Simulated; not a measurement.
Start from InSb in the zinc blende structure (space group F-43m, No. 216; a = 6.6350 Å). Axes: x, y, z lie along the cube axes.

The change: the symmetric strain tensor [-0.0124 -0.0004 0.0098; -0.0004 0.0020 0.0050; 0.0098 0.0050 0.0057]; the atoms relax in the strained cell.

Levels (PAW, earlier PAW set): PBE (420 eV, without spin-orbit coupling); r2SCAN (500 eV, spin-orbit coupling left out); HSE06 (420 eV, no SOC).

One geometry, relaxed with PBE, under each level:

```
level   band gap  pressure
------  --------  --------
PBE         zero   0.2 GPa
r2SCAN       [?]       [?]
HSE06        [?]         –
```

**Question.** Give the withheld r2SCAN and HSE06 results.

**Answer.** 
- r2SCAN, band gap: zero
- r2SCAN, pressure: -1.2 GPa
- HSE06, band gap: 0.06 eV

Single points use the geometry relaxed with PBE. Their cutoffs differ, which shifts pressures a little. HSE06 was sampled on its mesh, a few special points and the semilocal edge points, so its gap is an upper bound. With Sb present, leaving out spin-orbit coupling can change the band edges. No phonon test of stability was made. The final runs are not spin-polarised. Gaps under 0.05 eV, about the width of the smearing, are given as zero. The zero or small gap of InSb can change with the level of theory.
